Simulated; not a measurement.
**Elastic constant C12 of AlB2-type AlB₂ at several levels of theory**

No measured value is used here.

| level (code) | value (GPa) | cell (Å³/atom) |
|---|---|---|
| LDA | … | 8.25 |
| PBE | 99.0 | 8.59 |
| PBEsol | 99.7 | 8.47 |
| PBE-D3(BJ) | 100.0 | 8.32 |
| r²SCAN | 98.8 | 8.46 |

Problem. Some entries are withheld; supply them.

Solution. 
- LDA, value (GPa): 103

PBE-D3(BJ): the dispersion coefficients are held fixed in the derivatives. Each level is taken at its own relaxed cell. Cutoffs differ between the levels. The program's density-functional and Hartree–Fock values are scalar-relativistic unless marked +SOC, with PAW data made under PBE.
